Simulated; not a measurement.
The parent structure is CdI$_{2}$ in the CdI2 type structure (space group P-3m1, No. 164; a = 4.2423 Å, c = 6.8253 Å; layered, stacked along the Cartesian z axis). Axes: x lies along a and z along c of the hexagonal cell.

(Cell as relaxed with PBE-D3(BJ).)

Levels (PAW, earlier PAW set): PBE-D3(BJ) (420 eV, scalar-relativistic without spin-orbit coupling); PBEsol-D3(BJ) (420 eV, spin-orbit coupling left out).

Each level relaxes its own structure.

```tsv
base	PBE-D3(BJ)	PBEsol-D3(BJ)
volume per atom	35.46 Å³	32.62 Å³
lattice parameter a	4.242 Å	4.153 Å
band gap	2.30 eV	2.17 eV
```

It is then changed as follows: uniaxial strain ε_xx = −1.76 %, all other strain components held at zero; the atoms relax in the strained cell.

```csv
quantity,PBE-D3(BJ),PBEsol-D3(BJ)
"stress (xx, yy, zz, yz, xz, xy; compression positive)","(0.80, 0.28, 0.15, -0.04, 0.00, 0.00) GPa",___
energy relative to the base (free energy F),+1.5 meV/atom,___
band gap,2.19 eV,___
```

Q: Predict the PBEsol-D3(BJ) column.

A: 
- stress (xx, yy, zz, yz, xz, xy; compression positive), PBEsol-D3(BJ): (0.93, 0.32, 0.26, 0.07, 0.00, 0.00) GPa
- energy relative to the base (free energy F), PBEsol-D3(BJ): +1.6 meV/atom
- band gap, PBEsol-D3(BJ): 2.07 eV

PBE-D3(BJ)'s band gap lies 0.12 eV above PBEsol-D3(BJ)'s. Neither level is exact; PBEsol-D3(BJ) is the comparison here, not a measurement.

With I present, leaving out spin-orbit coupling can change the band edges. No phonon test of stability was made.
